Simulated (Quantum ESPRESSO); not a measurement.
## Quantum ESPRESSO run on Sr3WN3 (P6_3/m, 14 atoms in the cell): self-consistent single point

Method of the run: PBEsol, PseudoDojo standard norm-conserving (PBESOL) pseudopotentials (plane waves; Quantum ESPRESSO).

Input as run:

```fortran
&CONTROL
   calculation = 'scf',
   prefix = 'Sr3WN3',
   outdir = './work',
   pseudo_dir = './',
   tprnfor = .true.,
   tstress = .true.,
/
&SYSTEM
   ibrav = 4,
   A = 7.9786829037,
   C = 5.3622670000,
   nat = 14,
   ntyp = 3,
   ecutwfc = 85,
   occupations = 'smearing',
   smearing = 'mp',
   degauss = 0.019992,
/
&ELECTRONS
   conv_thr = 1.0d-10,
   mixing_beta = 0.4,
/
ATOMIC_SPECIES
Sr    87.6200  Sr.upf
W    183.8400  W.upf
N     14.0070  N.upf
ATOMIC_POSITIONS {crystal}
Sr    0.9042600000    0.6500500000    0.2500000000
Sr    0.0957400000    0.3499500000    0.7500000000
Sr    0.2542100000    0.9042600000    0.7500000000
Sr    0.7457900000    0.0957400000    0.2500000000
Sr    0.3499500000    0.2542100000    0.2500000000
Sr    0.6500500000    0.7457900000    0.7500000000
W     0.6666666667    0.3333333333    0.7500000000
W     0.3333333333    0.6666666667    0.2500000000
N     0.8838800000    0.5805400000    0.7500000000
N     0.1161200000    0.4194600000    0.2500000000
N     0.3033400000    0.8838800000    0.2500000000
N     0.6966600000    0.1161200000    0.7500000000
N     0.4194600000    0.3033400000    0.7500000000
N     0.5805400000    0.6966600000    0.2500000000
K_POINTS {automatic}
4 4 4  0 0 0
```

Output, abridged:

```
     G-vector sticks info
     --------------------
     sticks:   dense  smooth     PW     G-vecs:    dense   smooth      PW
     Sum        5341    5341   1453               211319   211319   29935

     bravais-lattice index     =            4
     lattice parameter (alat)  =      15.0775  a.u.
     unit-cell volume          =    1994.9778 (a.u.)^3
     number of atoms/cell      =           14
     number of atomic types    =            3
     number of electrons       =       118.00
     number of Kohn-Sham states=           71
     kinetic-energy cutoff     =      85.0000  Ry
     charge density cutoff     =     340.0000  Ry
     scf convergence threshold =      1.0E-10
     mixing beta               =       0.4000
     number of iterations used =            8  plain     mixing
     Exchange-correlation= PBESOL
                           (   1   4  10   8   0   0   0)

     crystal axes: (cart. coord. in units of alat)
               a(1) = (   1.000000   0.000000   0.000000 )
               a(2) = (  -0.500000   0.866025   0.000000 )
               a(3) = (   0.000000   0.000000   0.672074 )

     reciprocal axes: (cart. coord. in units 2 pi/alat)
               b(1) = (  1.000000  0.577350 -0.000000 )
               b(2) = (  0.000000  1.154701  0.000000 )
               b(3) = (  0.000000 -0.000000  1.487931 )

     ./Sr.upf
     Pseudo is Norm-conserving + core correction, Zval = 10.0
     Using radial grid of 1834 points,  6 beta functions with:

     ./W.upf
     Pseudo is Norm-conserving + core correction, Zval = 14.0
     Using radial grid of 1396 points,  8 beta functions with:

     ./N.upf
     Pseudo is Norm-conserving + core correction, Zval =  5.0
     Using radial grid of 1058 points,  4 beta functions with:

     atomic species   valence    mass     pseudopotential
     Sr               10.00    87.62000     Sr( 1.00)
     W                14.00   183.84000     W ( 1.00)
   [... lines left out ...]

     number of k points=    12  Methfessel-Paxton smearing, width (Ry)=  0.0200
                       cart. coord. in units 2pi/alat
        k(    1) = (   0.0000000   0.0000000   0.0000000), wk =   0.0312500
        k(    2) = (   0.0000000   0.0000000   0.3719827), wk =   0.0625000
        k(    3) = (   0.0000000   0.0000000  -0.7439655), wk =   0.0312500
        k(    4) = (   0.0000000   0.2886751   0.0000000), wk =   0.1875000
        k(    5) = (   0.0000000   0.2886751   0.3719827), wk =   0.3750000
        k(    6) = (   0.0000000   0.2886751  -0.7439655), wk =   0.1875000
        k(    7) = (   0.0000000  -0.5773503   0.0000000), wk =   0.0937500
        k(    8) = (   0.0000000  -0.5773503   0.3719827), wk =   0.1875000
        k(    9) = (   0.0000000  -0.5773503  -0.7439655), wk =   0.0937500
        k(   10) = (   0.2500000   0.4330127   0.0000000), wk =   0.1875000
        k(   11) = (   0.2500000   0.4330127   0.3719827), wk =   0.3750000
        k(   12) = (   0.2500000   0.4330127  -0.7439655), wk =   0.1875000

     Dense  grid:   211319 G-vectors     FFT dimensions: (  90,  90,  60)

     Initial potential from superposition of free atoms

     starting charge     117.9524, renormalised to     118.0000
     Self-consistent Calculation

     iteration #  1     ecut=    85.00 Ry     beta= 0.40
     Davidson diagonalization with overlap
     ethr =  1.00E-02,  avg # of iterations =  5.8

     total energy              =    -836.93604954 Ry
     estimated scf accuracy    <       4.86382067 Ry

     iteration #  2     ecut=    85.00 Ry     beta= 0.40
     Davidson diagonalization with overlap
     ethr =  4.12E-03,  avg # of iterations =  4.1

     total energy              =    -838.31275324 Ry
     estimated scf accuracy    <       2.02509231 Ry

     iteration #  3     ecut=    85.00 Ry     beta= 0.40
     Davidson diagonalization with overlap
     ethr =  1.72E-03,  avg # of iterations =  2.5

     total energy              =    -838.62457406 Ry
     estimated scf accuracy    <       0.19435456 Ry

   [... 11 blocks of this kind left out ...]

     iteration # 15     ecut=    85.00 Ry     beta= 0.40
     Davidson diagonalization with overlap
     ethr =  1.99E-13,  avg # of iterations =  5.8

     total energy              =    -838.65159829 Ry
     estimated scf accuracy    <          3.2E-10 Ry

     iteration # 16     ecut=    85.00 Ry     beta= 0.40
     Davidson diagonalization with overlap
     ethr =  1.99E-13,  avg # of iterations =  2.8
     End of self-consistent calculation

          k = 0.0000 0.0000 0.0000 ( 26441 PWs)   bands (ev):

   -64.9487 -64.9487 -29.4391 -29.4391 -29.4386 -29.4386 -29.0731 -29.0730
   -25.8676 -25.8295 -25.8295 -25.7973 -25.7973 -25.7898  -8.2255  -8.1304
    -8.1192  -8.1002  -8.1002  -8.0530  -8.0530  -8.0097  -8.0097  -7.8639
    -7.8639  -7.8559  -7.8410  -7.8410  -7.7665  -7.7665  -7.7456  -7.7321
    -4.9823  -4.7944  -3.9352  -3.9352  -3.9270  -3.9270   4.7220   4.7220
     5.0228   5.0228   5.1249   5.1332   5.3994   5.3994   5.7880   5.7880
     6.4223   6.5025   6.5025   6.5829   6.5829   6.9413   6.9789   7.2952
     7.3044   7.5068   9.5300  10.4968  10.7715  10.7715  11.0069  11.0427
    11.0427  11.1203  11.1203  12.1963  12.1963  12.2587  12.2587

          k = 0.0000 0.0000 0.3720 ( 26430 PWs)   bands (ev):

   -64.9487 -64.9487 -29.4390 -29.4390 -29.4386 -29.4386 -29.0734 -29.0733
   -25.8557 -25.8247 -25.8247 -25.8020 -25.8020 -25.8007  -8.2875  -8.2867
    -8.2867  -8.1915  -8.1915  -8.1165  -8.0407  -7.8864  -7.8795  -7.8795
    -7.8607  -7.8192  -7.8192  -7.8106  -7.8106  -7.7740  -7.7197  -7.7197
    -4.7828  -4.6789  -3.8094  -3.8094  -3.8061  -3.8061   4.7088   4.7088
     4.8987   4.8987   5.0808   5.1622   5.2050   5.2050   5.5260   5.5260
     6.0961   6.4372   6.5177   6.5177   6.6419   6.6419   7.0381   7.3337
     7.6539   7.6658   9.5435  10.4950  10.5251  10.5251  10.7383  10.7383
    10.9646  11.3022  11.4375  11.4375  12.0365  12.0365  12.5009

   [... 10 blocks of this kind left out ...]

     the Fermi energy is     9.7467 ev

!    total energy              =    -838.65159829 Ry
     estimated scf accuracy    <          6.6E-12 Ry
     smearing contrib. (-TS)   =       0.00103006 Ry
     internal energy E=F+TS    =    -838.65262835 Ry

     The total energy is F=E-TS. E is the sum of the following terms:
     one-electron contribution =    -283.40844403 Ry
     hartree contribution      =     184.73407674 Ry
     xc contribution           =    -201.45266344 Ry
     ewald contribution        =    -538.52559761 Ry

     convergence has been achieved in  16 iterations

   [... lines left out ...]
     atom    2 type  1   force =    -0.00127742    0.00475410   -0.00000000
     atom    3 type  1   force =     0.00475588   -0.00127077    0.00000000
     atom    4 type  1   force =    -0.00475588    0.00127077    0.00000000
     atom    5 type  1   force =     0.00347846    0.00348333   -0.00000000
     atom    6 type  1   force =    -0.00347846   -0.00348333   -0.00000000
     atom    7 type  2   force =     0.00000000    0.00000000    0.00000000
     atom    8 type  2   force =    -0.00000000   -0.00000000    0.00000000
     atom    9 type  3   force =    -0.00646647   -0.01013303   -0.00000000
     atom   10 type  3   force =     0.00646647    0.01013303   -0.00000000
     atom   11 type  3   force =     0.00554223   -0.01066665   -0.00000000
     atom   12 type  3   force =    -0.00554223    0.01066665    0.00000000
     atom   13 type  3   force =     0.01200870   -0.00053362    0.00000000
     atom   14 type  3   force =    -0.01200870    0.00053362    0.00000000

     Total force =     0.031818     Total SCF correction =     0.000005

          total   stress  (Ry/bohr**3)                   (kbar)     P=      -31.47
  -0.00023301   0.00000000   0.00000000          -34.28        0.00        0.00
   0.00000000  -0.00023301   0.00000000            0.00      -34.28        0.00
   0.00000000   0.00000000  -0.00017585            0.00        0.00      -25.87

   JOB DONE.
```

The run converged in 16 iterations.

The starting cell comes from a database of computed structures (which also holds hypothetical and non-ambient phases and stackings), without a prior relaxation at this level. Its lattice was rescaled by a random factor within 2.5 % of one. Spin polarisation is off. With a pressure of about -3 GPa the cell is away from its equilibrium volume at this level.

Cost on one core of a shared machine: roughly 10 min.
